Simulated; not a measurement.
```
CELL_PARAMETERS angstrom
      0.00000     0.00000     7.14692
      7.35624    -0.05735     0.00000
     -0.08009    10.27029     0.00000
ATOMIC_POSITIONS crystal
  Ba 0.00552 0.06091 0.23746
  Ba 0.97677 0.93937 0.76350
  Ba 0.52323 0.43937 0.76350
  Ba 0.49448 0.56091 0.23746
  Zr 0.49966 0.01338 0.00544
  Zr 0.00034 0.51338 0.00544
  Zr 0.99654 0.51188 0.48909
  Zr 0.50346 0.01188 0.48909
  S  0.56804 0.98548 0.24804
  Se 0.43262 0.99632 0.75156
  Se 0.06738 0.49632 0.75156
  S  0.93196 0.48548 0.24804
  S  0.78449 0.21208 0.97305
  S  0.21500 0.78380 0.03930
  S  0.28500 0.28380 0.03930
  S  0.71551 0.71208 0.97305
  Se 0.68842 0.69257 0.53335
  Se 0.30555 0.30420 0.45921
  Se 0.19445 0.80420 0.45921
  Se 0.81158 0.19257 0.53335
```

Values marked by level come from PBE (plane waves to 420 eV, PAW); PBE with spin-orbit coupling (plane waves to 420 eV, PAW); HSE06 (plane waves to 420 eV, PAW). Geometries and values that name no level are of the first. Values not marked SOC have no spin–orbit coupling; PBE gaps are too small against experiment. Its k-point mesh 3×3×2, Fermi–Dirac width 0.01 eV. HSE06 ran on meshes of its own (2×2×2); its edges and gaps are taken over the mesh and over extra points off it, mostly where PBE has its edges.

Problem. Give the composition and order of this alloy cell, and its volume, bond lengths and gap.

Solution. A 20-atom cell of BaZr(S,Se)3 started in the GdFeO3-type perovskite structure, site fractions S 0.500, Se 0.500, short-range order +0.33 in the first shell of the mixed sites (0 is random, a negative value favours unlike neighbours), space group Pc at the end.
- volume per atom: 27.00 Å³
- Ba–Zr distances (neighbouring cations, not bonds): 4.353 Å on average, from 4.033 to 4.737 (26)
- Ba–Se bonds: 3.480 Å on average, from 3.254 to 3.914 (18)
- Ba–S bonds: 3.285 Å on average, from 3.167 to 3.512 (16)
- S–Zr bonds: 2.587 Å on average, from 2.523 to 2.717 (12)
- check of the structure type: not passed: over a tenth of the atoms count other neighbours than the ideal type within 1.2 times their shortest bond (scaled by covalent radii), so no mixing enthalpy is given
- PBE gap over the mesh and listed points off it: 0.78 eV
- HSE06 gap (2×2×2 mesh): 1.45 eV
- PBE+SOC gap over the mesh and listed points off it: 0.67 eV
